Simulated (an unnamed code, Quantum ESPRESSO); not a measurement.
# Code comparison for LuIr2 (Fd-3m, 6 atoms in the cell)

Self-consistent single point.

```xyz
6
Lattice="0.0000 3.6889 3.6889 3.6889 0.0000 3.6889 3.6889 3.6889 0.0000" Properties=species:S:1:pos:R:3 pbc="T T T"
Lu     5.5334     5.5334     5.5334
Lu     3.6889     3.6889     3.6889
Ir     2.7667     0.9222     2.7667
Ir     0.9222     0.9222     0.9222
Ir     0.9222     2.7667     2.7667
Ir     2.7667     2.7667     0.9222
```

Shared settings, as the unnamed code writes them: kpoints.mp_grid.grid = 6 6 6; scf.occupations.method = fermi_dirac; scf.occupations.width = 0.136 eV. Potentials and cutoffs stand in the table.

```tsv
code	model	pressure (GPa)	cutoff
Quantum ESPRESSO	LDA (PZ), SSSP 1.1.2 efficiency (PBE) pseudopotentials	0.48	50 Ry
unnamed code	LDA (PW92), PAW files made with PBE	-0.29	default
```

On the unnamed code's run: spin-orbit coupling is off. Spin polarisation is off.

The spread over the programs that give each value: pressure within 0.77 GPa.

The unnamed code's pressure is given at a fixed set of plane waves, as the other plane-wave codes print theirs; with its correction for the finite basis it is -0.22 GPa. The same LDA comes in different parametrisations, which differ slightly.

The starting cell comes from a database of computed structures (which also holds hypothetical and non-ambient phases and stackings), without a prior relaxation at this level. Its lattice was rescaled by a random factor within 2.5 % of one.

Left out of this page: Elk and FLEUR (not drawn, or without a comparable value).

Keys are those of the unnamed code.
